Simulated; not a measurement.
Take ZnSiP₂ in the chalcopyrite structure (space group I-42d, No. 122; a = 5.419 Å, c = 10.539 Å) as the base.

Modification: cell and atoms relaxed at a pressure of 9 GPa.

Levels (PAW): PBE (420 eV, without spin-orbit coupling); r2SCAN (500 eV, scalar-relativistic without spin-orbit coupling).

The geometry is relaxed with PBE.

| Item | Result |
|---|---|
| PBE pressure | 8.99 GPa |
| PBE lowest conduction level above the VBM at special points | Γ 1.14 eV; M 1.38 eV; S 1.56 eV; S₀ 1.56 eV |
| PBE gap character | direct at Γ |

Question: Predict the pressure, lowest conduction level above the VBM at special points and gap character from r2SCAN.

Answer: The pressure falls by 1.92 GPa, from 8.99 GPa to 7.07 GPa; the lowest conduction level above the VBM at special points becomes Γ 1.39 eV; M 1.63 eV; S 1.82 eV; S₀ 1.82 eV (PBE: Γ 1.14 eV; M 1.38 eV; S 1.56 eV; S₀ 1.56 eV); the gap character remains direct at Γ.

Single points use the geometry relaxed with PBE. Their cutoffs differ, which shifts pressures a little. Load acts through the strain it causes; cell and atoms are relaxed under it. Stability against distortions was not tested. Competing high-pressure phases were not computed.
